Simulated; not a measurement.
## Na, response to strain

Consider Na in the hcp (Mg type) structure (space group P6_3/mmc, No. 194; a = 3.721 Å, c = 6.077 Å; relaxed with 0.1 eV smearing). Axes: x lies along a and z along c of the hexagonal cell.

Strains are applied to the cell and any free atomic positions relax; under biaxial strain the out-of-plane vector relaxes too.

All numbers come from Kohn–Sham DFT with the PBEsol functional, run with PAW and 420 eV plane waves, no spin-orbit coupling.

Notes on the quantities. pressure: mean of the normal stresses, compression positive.

| variant | pressure | shortest interatomic distance |
|---|---|---|
| base | 0.0 GPa | 3.721 Å |
| biaxial strain −1.85 %, plane normal [001], relaxed out of plane | 0.2 GPa | 3.653 Å |
| biaxial strain −0.87 %, plane normal [001], relaxed out of plane | 0.1 GPa | 3.689 Å |
| uniaxial strain ε_yy = +1.49 % | -0.1 GPa | 3.716 Å |
| uniaxial strain ε_yy = +4.82 % | -0.3 GPa | … |
| tensor shear ε_yz = −1.41 % | 0.0 GPa | … |

### Question
What belongs in the blanks?

### Answer

- uniaxial strain ε_yy = +4.82 %, shortest interatomic distance: 3.715 Å
- tensor shear ε_yz = −1.41 %, shortest interatomic distance: 3.672 Å

Stability against distortions was not tested. This is not the structure that Na has at room temperature and ambient pressure.
